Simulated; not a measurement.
Defect migration in Nb2O5 (C2/c): interstitial H, charge state +1. All values below come from PBE, PAW (plane waves to 420 eV).

112-site cell at the relaxed PBE lattice, the Γ point alone, smearing 0.01 eV, spin-restricted, no finite-size correction. No zero-point or tunnelling terms. The charge state is imposed; whether it is stable for some Fermi level was not computed. Sites that were not tried may lie lower.

Barriers: single points on a 2×2×2 k-point mesh shifted by half a step at the bands' geometries.

A. H moves alone to another site (a rearrangement that moves the defect's centre by under 1 Å); the atom moves 0.60 Å along (0.04, 0.02, -0.02) of the unit cell; the moving atom starts with neighbours O at 1.00, O at 1.68 Å and ends with O at 1.00, O at 1.68 Å; saddle order not checked, on a symmetry element.
B. H moves alone to another site; the atom moves 1.43 Å along (-0.08, 0.00, -0.23) of the unit cell; the moving atom starts with neighbours O at 0.98 Å and ends with O at 0.98 Å; the start lies 0.083 eV above the lowest site run; saddle order not checked, on a symmetry element.

A band can be held on a symmetry element, so unchecked saddle points there may be too high.

Task: Order them by forward barrier (lowest first) at the level PBE, PAW.

Result: A (0.16 eV), B (0.73 eV)
